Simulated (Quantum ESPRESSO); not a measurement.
Short convergence ladders for InP (R3m, 2 atoms in the cell)

```yaml
crystal:
  lattice:
    - [2.06913, -1.19461, 3.37888]
    - [0.00000, 2.38923, 3.37888]
    - [-2.06913, -1.19461, 3.37888]
  atoms:
    - { symbol: In, position: [0.00493, 0.00493, 0.00493] }
    - { symbol: P, position: [0.25000, 0.25000, 0.25000] }
```

Base method: LDA (PW92), PseudoDojo standard norm-conserving (LDA) pseudopotentials (plane waves; Quantum ESPRESSO).

Base settings: ecutwfc = 70 Ry; occupations = smearing; smearing = fd; degauss = 0.00147 Ry; potentials = {In: In.upf, P: P.upf}; K_POINTS = automatic 7 7 7 0 0 0; conv_thr = 1e-11 Ry.

The count of work is k-points × plane waves × bands × iterations; it is no time. Core times come from one kind of shared machine, to one figure; runs under 30 s give none.

**Shifted k-point meshes**

Only quantities that move along the ladder and can be compared are tabulated.

```csv
K_POINTS,free energy less the last step's (meV/atom),pressure (GPa),largest difference of a force vector from the last step's (eV/Å),count of work / last,core time / last (rough)
automatic 2 2 2 1 1 1,49.31,-0.82,0.649,0.0022,–
automatic 3 3 3 1 1 1,4.06,-0.99,0.130,0.0067,–
automatic 4 4 4 1 1 1,0.45,-0.99,0.029,0.011,–
automatic 6 6 6 1 1 1,0.08,-0.98,0.002,0.031,0.03
automatic 8 8 8 1 1 1,0.05,-0.97,0.002,0.067,0.06
automatic 10 10 10 1 1 1,0.02,-0.97,0.001,0.12,0.1
automatic 13 13 13 1 1 1,0.01,-0.97,0.000,0.26,0.2
automatic 21 21 21 1 1 1,0.00,-0.97,0.000,1.0,1
```

Coarsest K_POINTS that holds the free energy within 5 meV/atom of the last step, with all finer ones: automatic 3 3 3 1 1 1, at 0.0067 of the last step's count of work; the step before is off by 49 meV/atom.

Coarsest K_POINTS that holds the pressure within 0.05 GPa of the last step, with all finer ones: automatic 3 3 3 1 1 1, at 0.0067 of the last step's count of work; the step before is off by 0.15 GPa.

Coarsest K_POINTS that holds the forces within 0.01 eV/Å of the last step, with all finer ones: automatic 6 6 6 1 1 1, at 0.031 of the last step's count of work and about 0.03 of the last step's time; the step before is off by 0.029 eV/Å.

**The SCF threshold**

The mesh stays at the base's, so the ladder's end is converged at best in this setting alone.

Only quantities that move along the ladder and can be compared are tabulated.

| conv_thr | pressure (GPa) | largest difference of a force vector from the last step's (eV/Å) | gap on the mesh (eV) | count of work / last | core time / last (rough) |
|---|---|---|---|---|---|
| 0.0073 Ry | 0.27 | 0.129 | 0.473 | 0.25 | – |
| 0.00073 Ry | 0.27 | 0.129 | 0.473 | 0.25 | – |
| 7.3e-05 Ry | -1.78 | 0.006 | 0.459 | 0.33 | – |
| 7.3e-07 Ry | -1.02 | 0.001 | 0.455 | 0.50 | 0.6 |
| 7.3e-09 Ry | -1.00 | 0.000 | 0.454 | 0.58 | 0.6 |
| 1e-11 Ry | -0.99 | 0.000 | 0.455 | 0.83 | 0.5 |
| 7.3e-12 Ry | -0.99 | 0.000 | 0.455 | 0.83 | 0.8 |
| 7.3e-14 Ry | -0.99 | 0.000 | 0.455 | 1.0 | 1 |

Coarsest conv_thr that holds the gap on the mesh within 0.01 eV of the last step, with all finer ones: 7.3e-05 Ry, at 0.33 of the last step's count of work; the step before is off by 0.019 eV.

Coarsest conv_thr that holds the forces within 0.02 eV/Å of the last step, with all finer ones: 7.3e-05 Ry, at 0.33 of the last step's count of work; the step before is off by 0.13 eV/Å.

Coarsest conv_thr that holds the pressure within 0.1 GPa of the last step, with all finer ones: 7.3e-07 Ry; the step before is off by 0.79 GPa.

Two neighbours can agree and both be off: 0.0073 Ry and 0.00073 Ry differ by 0.00 GPa in the pressure, yet lie about 1.3 GPa from the last step.

**The width of Fermi-Dirac smearing**

The mesh stays at the base's, so the ladder's end is converged at best in this setting alone.

The crystal has a gap on this mesh, so widths far below it leave the bands' filling unchanged and call for no finer mesh, unlike in a metal.

Only energies are tabulated.

```tsv
degauss	free energy less the last step's (meV/atom)	energy extrapolated to zero width less the last step's (meV/atom)
0.073499 Ry	-409.81	192.74
0.036749 Ry	-39.93	35.38
0.0147 Ry	-1.00	0.73
0.0073499 Ry	0.00	0.00
```

Widest degauss that holds the free energy within 5 meV/atom of the last step, with all finer ones: 0.0147 Ry; the step before is off by 40 meV/atom.

Widest degauss that holds the energy extrapolated to zero width within 2 meV/atom of the last step, with all finer ones: 0.0147 Ry; the step before is off by 35 meV/atom.

On the base run: the starting cell has typed, rounded lattice constants, without a prior relaxation at this level. Its lattice was rescaled by up to half a per cent. One atom was moved a little off its site on purpose.
